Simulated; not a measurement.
## Effect of isotropic strain +2.95 % on V2O3

The parent structure is V2O3 in the corundum structure (space group R-3c, No. 167; a = 4.9733 Å, c = 14.0094 Å (hexagonal axes); ferromagnetic).

The change: an isotropic linear strain of +2.95 %; the atoms relax in the strained cell.

The values are results of Kohn–Sham DFT with the r2SCAN functional, run with PAW and 500 eV plane waves, scalar-relativistic without spin-orbit coupling, not measurements. Γ-centred 11×11×11 mesh, Fermi–Dirac width 0.05 eV.

```csv
quantity,base,changed,shift
volume per atom,10.00 Å³,10.91 Å³,+0.91 Å³
shortest interatomic distance,1.969 Å,2.032 Å,+0.063 Å
"pressure (mean of the normal stresses, compression positive)",0.0 GPa,-16.7 GPa,-16.7 GPa
band gap,zero,zero,–
magnetic state,ferromagnetic,ferromagnetic,–
largest site moment,1.54 μB,1.60 μB,+0.06 μB
```

Final structure:

```xyz
10
Lattice="2.5600 1.4780 4.8076 -2.5600 1.4780 4.8076 0.0000 -2.9560 4.8076" Properties=species:S:1:pos:R:3 pbc="T T T"
V      0.0000     0.0000    12.2297
V      0.0000     0.0000     9.4044
V      0.0000     0.0000     2.1930
V      0.0000     0.0000     5.0184
O     -0.9819    -1.4780     6.0095
O      1.7709    -0.1113     6.0095
O     -0.7891     1.5893     6.0095
O      0.9819     1.4780     8.4133
O     -1.7709     0.1113     8.4133
O      0.7891    -1.5893     8.4133
```

Other magnetic orders, which the real material may have, were not ruled out. Whether these cells are dynamically stable was not tested. No Hubbard U is applied, and correlation can decide whether such a compound is a metal.
